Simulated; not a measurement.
Substrate model: Si(111) 1x1 surface, 6 top atoms, 3 bilayers, bottom bilayer H-capped and fixed, every top atom capped by H; cell 11.5 x 6.6 Å; two neighbouring H replaced by OH; about 7 Å thick over the host's atoms, 18 atoms held. These are PBE-D3(BJ) (plane waves to 420 eV, PAW) values and carry that method's errors. Sampling: 1x2x1 k points. The slab states were run without spin polarisation. Slab thickness, cell and mesh are as stated and are not converged limits. Energies are static: no zero-point or thermal part. Each state was relaxed from one prepared geometry.

End state of this step: H2O attacks the fragment of Si2Cl6 (twice exchanged) and HCl forms. Atoms near the product:

```
atom    x (Å)  y (Å)   z (Å)
------  -----  -----  ------
H(29)   3.897  6.633  10.909
H(44)   7.610  6.785  11.037
H(45)   9.605  3.285  11.085
O(46)   5.160  3.075  11.089
Si(a0)  3.831  3.424  11.977
Si(a1)  3.482  8.597  13.773
Cl(a2)  2.057  7.129  13.367
Cl(a3)  5.193  7.672  14.408
Cl(a4)  2.701  9.723  15.308
Cl(a7)  7.345  4.782  13.279
O(c0)   4.219  4.865  12.677
H(c1)   6.063  4.964  13.084
H(c2)   3.531  5.403  13.113
```

Question: What energy does it take to move HCl into the gas, one a cell, with the surface relaxed behind it, and what are its closest contacts before it leaves?

Answer: 0.37 eV. Its closest contacts to the rest of the cell: H(c1)...O(c0) 1.89 Å, H(c1)...H(c2) 2.57 Å, H(c1)...O(46) 2.89 Å.
